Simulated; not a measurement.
Start from MgS in the rock salt structure (space group Fm-3m, No. 225; a = 5.2297 Å). Axes: x, y, z lie along the cube axes.

Perturbation: a free-standing slab of 1 layer (2 atoms, 2 a layer) is cut normal to the z axis, with 15 Å of vacuum and the in-plane cell held at bulk; forces were under the threshold from the start, so the atoms kept their bulk positions.

Computed with PBE (PAW; 420 eV plane waves; no spin-orbit coupling).

Problem. Give the band edges at the high-symmetry points of the new zone, measured from its valence-band maximum.

Solution. 
| point | valence edge (eV) | conduction edge (eV) |
|---|---|---|
| Γ | -0.56 | 2.26 |
| X | -0.20 | 3.99 |
| M | 0.00 | 2.12 |

The gap is 2.12 eV, direct at M.

Whether these cells are dynamically stable was not tested. k-point labels follow each cell's own Brillouin zone.
